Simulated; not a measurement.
Seebeck coefficient (μV/K, mean over directions) of n-type GaS (P6_3/mmc) against carrier density, PBEsol+D3BJ, rigid bands run with an electronic-structure code. Computed gap 1.29 eV; densities at which minority carriers matter at this gap, or further valleys turn the trend, are left out. Conductivity mass 0.50 mₑ (harmonic mean over directions), N_c = 6.0e19 cm⁻³ at 300 K.

```
electron density  300 K  500 K
----------------  -----  -----
1e16 cm⁻³          -955  -1019
1e17 cm⁻³           ___   -821
1e18 cm⁻³           ___   -623
3e18 cm⁻³           ___   -528
1e19 cm⁻³          -361   -425
3e19 cm⁻³          -268   -331
1e20 cm⁻³          -173   -232
3e20 cm⁻³          -100   -149
1e21 cm⁻³           -49    -81
```

Complete the blanks.


- 1e17 cm⁻³, 300 K: -757
- 1e18 cm⁻³, 300 K: -558
- 3e18 cm⁻³, 300 K: -464

Rigid bands with a gap fixed in temperature, one relaxation time for all states, no polarons or phonon drag, and whether or not such doping can be reached. Spin-orbit coupling is left out. Geometry: cell and atoms relaxed with PBEsol+D3(BJ).

Formula and space group known from diffraction (Crystallography Open Database), not checked to be the room-temperature form: GaS (P6_3/mmc). PBEsol with a dispersion correction tends to overbind, so the cell can be several per cent short: GaS (P6_3/mmc).
